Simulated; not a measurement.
Worked calculations on one periodic cell of amorphous tantalum oxide (Ta₁₈O₄₀): Ta18O40, 58 atoms, volume 819.2 Å³, made by a melt-quench on the CHGNet potential and relaxed with DFT. Computed with PBE, scalar-relativistic without spin-orbit coupling (plane waves to 420 eV, PAW). Sampling: a 2×2×2 Γ-centred mesh; Fermi-Dirac width 0.02 eV; no spin polarisation. The cell is small and was quenched far faster than a real film, so it is one sample of the glass.

### Question
What are its mass density and number density?

### Answer
Mass: 18 × 180.948 + 40 × 15.999 = 3897.0 u. With 1 u/Å³ = 1.66054 g/cm³ the density is 3897.0 × 1.66054 / 819.2 = 7.90 g/cm³; the number density is 58 / 819.2 = 0.0708 atoms/Å³.

### Question
Count formal charges (Ta +5, O -2). What does the count lead one to expect at the Fermi level, and what does the calculation give?

### Answer
18 × (+5) + 40 × (-2) = +10. 10 electrons are left on cation states, in cation-cation bonds, defect levels or the conduction band. The calculation finds a gap of 0.49 eV between the highest filled and lowest empty level on this mesh. The cell has 1 cation-cation bonds.

Four energies for an added electron at PBE on the zone centre alone (charged cells in a uniform background, spin-polarised): neutral at the neutral geometry -201526.722 eV; charged at the neutral geometry -201516.139 eV; charged and relaxed -201516.215 eV; neutral at the charged geometry -201526.637 eV.

### Question
Find the two relaxation energies and their sum, the reorganisation energy.

### Answer
On charging: -201516.139 − (-201516.215) = 0.08 eV. On discharging: -201526.637 − (-201526.722) = 0.09 eV. The sum is 0.16 eV. Each difference is between equal charges, so the background's constant drops out. The carrier's level spreads over 24 atoms' worth, and the atoms move little.

Four energies for a hole at PBE on the zone centre alone (charged cells in a uniform background, spin-polarised): neutral at the neutral geometry -201526.722 eV; charged at the neutral geometry -201536.441 eV; charged and relaxed -201536.803 eV; neutral at the charged geometry -201526.335 eV.

### Question
Find the two relaxation energies and their sum, the reorganisation energy.

### Answer
On charging: -201536.441 − (-201536.803) = 0.36 eV. On discharging: -201526.335 − (-201526.722) = 0.39 eV. The sum is 0.75 eV. Each difference is between equal charges, so the background's constant drops out. The carrier's level spreads over 23 atoms' worth, about as widely as the added electron's, yet the sum is far larger (0.75 against 0.16 eV): the spread alone doesn't tell how strongly the atoms respond.
